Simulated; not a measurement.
A bare Mo wire along [110], 15 atoms a period, relaxed period 4.176 Å, atoms relaxed at each strain.

| strain | energy (meV a period) | axial force (nN) |
|---|---|---|
| -0.015 | +15.4 | -0.85 |
| +0.015 | +20.0 | +1.03 |

These are PBE (plane waves to 420 eV, PAW) values and carry that method's errors. Mesh 1×1×14. No spin polarisation, so a magnetic state wasn't tested. It repeats along c; a and b span vacuum. An idealised model, cut from the bulk lattice. Only distortions within the start's symmetry and period were free. Values not marked SOC lack spin–orbit coupling. Buckling under compression is shut out by symmetry and the short period. Energies are free energies at a Fermi–Dirac width of 0.05 eV, from the unstrained cell.

Largest distance between nuclei across the axis 7.3 Å.

### Question
Work out the axial stiffness dF/dε in two ways, and what it means for a modulus.

### Answer
From the forces: (+1.03 − (-0.85))/0.030 = 62.7 nN. From the energies: (E₊ + E₋)/(ε² c) = 0.0354 eV/(0.015² × 4.176 Å) = 37.68 eV/Å = 60.4 nN. The two agree to within 4 %. A modulus needs an area, which is a convention at this size: a disc as wide as the nuclei (7.3 Å) gives 150 GPa, one 2.5 Å wider 83 GPa.
